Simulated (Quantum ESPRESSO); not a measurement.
# Input and output of a self-consistent single point for YScO₂ (R-3m, 4 atoms in the cell) (Quantum ESPRESSO)

Level of theory: PBEsol, PseudoDojo standard norm-conserving (PBESOL) pseudopotentials (plane waves; Quantum ESPRESSO).

Input as run:

```fortran
&CONTROL
    calculation = 'scf'
    prefix = 'pwscf'
    outdir = './tmp'
    pseudo_dir = './'
    tprnfor = .true.
    tstress = .true.
/
&SYSTEM
    ibrav = 5
    celldm(1) = 12.230326133
    celldm(4) = 0.84645151921
    nat = 4
    ntyp = 3
    ecutwfc = 85
    occupations = 'smearing'
    smearing = 'fd'
    degauss = 0.0073499
/
&ELECTRONS
    conv_thr = 1e-10
    mixing_beta = 0.4
/
ATOMIC_SPECIES
Y     88.9058  Y.upf
Sc    44.9559  Sc.upf
O     15.9990  O.upf
ATOMIC_POSITIONS {bohr}
Y     0.000000000    0.000000000   17.381170826
Sc    0.000000000    0.000000000    0.000000000
O     0.000000000    0.000000000    3.823127573
O     0.000000000    0.000000000   30.939214080
K_POINTS {automatic}
9 9 9  0 0 0
```

The program printed (abridged):

```
     G-vector sticks info
     --------------------
     sticks:   dense  smooth     PW     G-vecs:    dense   smooth      PW
     Sum        2143    2143    649                48771    48771    8137

     bravais-lattice index     =            5
     lattice parameter (alat)  =      12.2303  a.u.
     unit-cell volume          =     460.9672 (a.u.)^3
     number of atoms/cell      =            4
     number of atomic types    =            3
     number of electrons       =        34.00
     number of Kohn-Sham states=           21
     kinetic-energy cutoff     =      85.0000  Ry
     charge density cutoff     =     340.0000  Ry
     scf convergence threshold =      1.0E-10
     mixing beta               =       0.4000
     number of iterations used =            8  plain     mixing
     Exchange-correlation= PBESOL
                           (   1   4  10   8   0   0   0)

     crystal axes: (cart. coord. in units of alat)
               a(1) = (   0.277082  -0.159973   0.947436 )
               a(2) = (   0.000000   0.319946   0.947436 )
               a(3) = (  -0.277082  -0.159973   0.947436 )

     reciprocal axes: (cart. coord. in units 2 pi/alat)
               b(1) = (  1.804522 -1.041841  0.351827 )
               b(2) = (  0.000000  2.083683  0.351827 )
               b(3) = ( -1.804522 -1.041841  0.351827 )

     ./Y.upf
     Pseudo is Norm-conserving + core correction, Zval = 11.0
     Using radial grid of 1746 points,  6 beta functions with:

     ./Sc.upf
     Pseudo is Norm-conserving + core correction, Zval = 11.0
     Using radial grid of 1642 points,  6 beta functions with:

     ./O.upf
     Pseudo is Norm-conserving + core correction, Zval =  6.0
     Using radial grid of  936 points,  5 beta functions with:

     atomic species   valence    mass     pseudopotential
     Y                11.00    88.90580     Y ( 1.00)
     Sc               11.00    44.95590     Sc( 1.00)
     O                 6.00    15.99900     O ( 1.00)

     12 Sym. Ops., with inversion, found

   Cartesian axes

     site n.     atom                  positions (alat units)
         1        Y      tau(   1) = (   0.0000000   0.0000000   1.4211535  )
         2        Sc     tau(   2) = (   0.0000000   0.0000000   0.0000000  )
         3        O      tau(   3) = (   0.0000000   0.0000000   0.3125941  )
         4        O      tau(   4) = (   0.0000000   0.0000000   2.5297129  )

     number of k points=    85  Fermi-Dirac smearing, width (Ry)=  0.0073
                       cart. coord. in units 2pi/alat
        k(    1) = (   0.0000000   0.0000000   0.0000000), wk =   0.0027435
        k(    2) = (  -0.2005025  -0.1157602   0.0390919), wk =   0.0164609
        k(    3) = (  -0.4010049  -0.2315203   0.0781838), wk =   0.0164609
   [... 82 lines left out ...]

     Dense  grid:    48771 G-vectors     FFT dimensions: (  72,  72,  72)

     Initial potential from superposition of free atoms

     starting charge      33.9934, renormalised to      34.0000

     Self-consistent Calculation

     iteration #  1     ecut=    85.00 Ry     beta= 0.40
     Davidson diagonalization with overlap
     ethr =  1.00E-02,  avg # of iterations =  2.5

     total energy              =    -244.34564453 Ry
     estimated scf accuracy    <       1.21438708 Ry

     iteration #  2     ecut=    85.00 Ry     beta= 0.40
     Davidson diagonalization with overlap
     ethr =  3.57E-03,  avg # of iterations =  2.4

     total energy              =    -244.66899285 Ry
     estimated scf accuracy    <       0.20778621 Ry

     iteration #  3     ecut=    85.00 Ry     beta= 0.40
     Davidson diagonalization with overlap
     ethr =  6.11E-04,  avg # of iterations =  2.1

     total energy              =    -244.70794388 Ry
     estimated scf accuracy    <       0.01619958 Ry

   [... 8 blocks of this kind left out ...]

     iteration # 12     ecut=    85.00 Ry     beta= 0.40
     Davidson diagonalization with overlap
     c_bands:  1 eigenvalues not converged
     ethr =  8.32E-13,  avg # of iterations =  4.9

     total energy              =    -244.71038828 Ry
     estimated scf accuracy    <          1.1E-10 Ry

     iteration # 13     ecut=    85.00 Ry     beta= 0.40
     Davidson diagonalization with overlap
     ethr =  3.38E-13,  avg # of iterations =  2.7

     End of self-consistent calculation

          k = 0.0000 0.0000 0.0000 (  6053 PWs)   bands (ev):

   -39.7537 -32.8666 -18.6013 -18.4509 -18.4509 -13.2838 -12.6983 -12.6983
    -9.3444  -7.8864   3.3486   4.2197   4.2197   6.0223   6.2440   6.2440
     6.9582  11.1121  11.1122  12.3048  12.3048

          k =-0.2005-0.1158 0.0391 (  6066 PWs)   bands (ev):

   -39.7523 -32.8596 -18.5984 -18.4647 -18.4542 -13.2515 -12.8597 -12.7152
    -9.1644  -7.9736   3.4659   4.2183   4.3062   5.7910   6.1334   6.1563
     7.3894  10.9678  11.2739  12.0347  12.3340

   [... 83 blocks of this kind left out ...]

     the Fermi energy is    10.0251 ev

!    total energy              =    -244.71038828 Ry
     estimated scf accuracy    <          4.2E-12 Ry
     smearing contrib. (-TS)   =      -0.00235229 Ry
     internal energy E=F+TS    =    -244.70803599 Ry

     The total energy is F=E-TS. E is the sum of the following terms:
     one-electron contribution =     -87.29628236 Ry
     hartree contribution      =      57.49234962 Ry
     xc contribution           =     -48.43111125 Ry
     ewald contribution        =    -166.47299199 Ry

     convergence has been achieved in  13 iterations

     Forces acting on atoms (cartesian axes, Ry/au):

     atom    1 type  1   force =    -0.00000000   -0.00000000   -0.00000000
     atom    2 type  2   force =     0.00000000    0.00000000    0.00000000
     atom    3 type  3   force =     0.00000000    0.00000000    0.00010716
     atom    4 type  3   force =     0.00000000    0.00000000   -0.00010716

     Total force =     0.000152     Total SCF correction =     0.000002

          total   stress  (Ry/bohr**3)                   (kbar)     P=      -52.15
  -0.00031610   0.00000000   0.00000000          -46.50        0.00        0.00
  -0.00000000  -0.00031610  -0.00000000           -0.00      -46.50       -0.00
   0.00000000  -0.00000000  -0.00043126            0.00       -0.00      -63.44

   JOB DONE.
```

The run converged in 13 iterations.

The starting cell comes from a database of computed structures (which also holds hypothetical and non-ambient phases and stackings), without a prior relaxation at this level. With a pressure of about -5 GPa the cell is away from its equilibrium volume at this level.

Cost on one core of a shared machine: roughly 6 min.
